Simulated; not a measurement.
# LiCl, response to strain

Take LiCl in the rock salt structure (space group Fm-3m, No. 225; a = 5.150 Å) as the base. Axes: x, y, z lie along the cube axes.

Strains are applied to the cell and any free atomic positions relax; under biaxial strain the out-of-plane vector relaxes too.

The values are results of Kohn–Sham DFT with the PBE functional, run with PAW and 420 eV plane waves, no spin-orbit coupling, not measurements.

| biaxial strain, plane normal [111], relaxed out of plane (%) | band gap (eV) |
|---|---|
| 0 | 6.26 |
| 0.42 | 6.20 |
| 0.83 | ? |
| 1.25 | 6.08 |
| 1.67 | 6.02 |
| 2.08 | 5.97 |
| 2.5 | 5.91 |

Fit E_g = E₀ + Dε (ε in %) to the rows shown and predict the withheld row.

Least squares on the printed values gives E₀ = 6.26 eV, D = -140 meV per % of strain (largest residual 0.00 eV); this predicts 6.14 eV, and the run gives 6.14 eV, in agreement.

Stability against distortions was not tested.
